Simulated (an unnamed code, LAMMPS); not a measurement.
Σ57 (558) [1-10] symmetric tilt, annealed from start 1, in Al (fcc). Cell 30.51 × 17.15 × 25.95 Å, Al804, 804 atoms. Prepared with Mendelev's EAM (Al_mm.eam.fs) (LAMMPS): 40 ps at 600 K, cooling over 40 ps and minimisation with the cell free along the normal, at the potential's lattice parameter; then scaled to the PBE one. 

Basis: localised support functions (accuracy medium) on a full density matrix. k-points: zone centre alone; occupations: Fermi-Dirac, 0.10 eV; spin polarisation not allowed. Scalar-relativistic, no spin-orbit coupling.

Question: Give the bonding at the level the unnamed code with PBE, support functions at accuracy medium on the grid of 420 eV.

Answer: 
- coordination (neighbours within 3.353 Å): 4.5 % 10-fold, 26.9 % 11-fold, 68.7 % 12-fold
- Al-Al bonds, mean ± spread: 2.866 ± 0.082 Å
- pressure: -0.04 GPa
